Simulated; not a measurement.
# Response to strain in Zr3N4

Start from Zr3N4 (space group I-43d, No. 220; a = 6.7826 Å). Axes: x, y, z lie along the cube axes.

Strains are applied to the cell and any free atomic positions relax; under biaxial strain the out-of-plane vector relaxes too; under stress the whole cell relaxes.

Levels (PAW): PBE (420 eV, no spin-orbit coupling); PBEsol (420 eV, no spin-orbit coupling).

The base cell above is that of PBE; each level relaxes its own structures.

| case | shift of the gap caused by the change, PBE | shift of the gap caused by the change, PBEsol |
|---|---|---|
| biaxial strain −4.66 %, plane normal [001], relaxed out of plane | -0.11 eV | … |
| biaxial strain +2.61 %, plane normal [001], relaxed out of plane | -0.09 eV | … |
| uniaxial strain ε_xx = +0.78 % | -0.03 eV | -0.06 eV |
| uniaxial stress, 0.5 GPa compression along x | -0.01 eV | -0.01 eV |

**Question.** Some entries are withheld; estimate them.

**Answer.** 
- biaxial strain −4.66 %, plane normal [001], relaxed out of plane, shift of the gap caused by the change, PBEsol: -0.14 eV
- biaxial strain +2.61 %, plane normal [001], relaxed out of plane, shift of the gap caused by the change, PBEsol: -0.37 eV

The two levels differ by at most about 0.28 eV. They disagree on the order of biaxial strain +2.61 %, plane normal [001], relaxed out of plane and biaxial strain −4.66 %, plane normal [001], relaxed out of plane.

Beyond what the load breaks, stability against distortions was not tested.
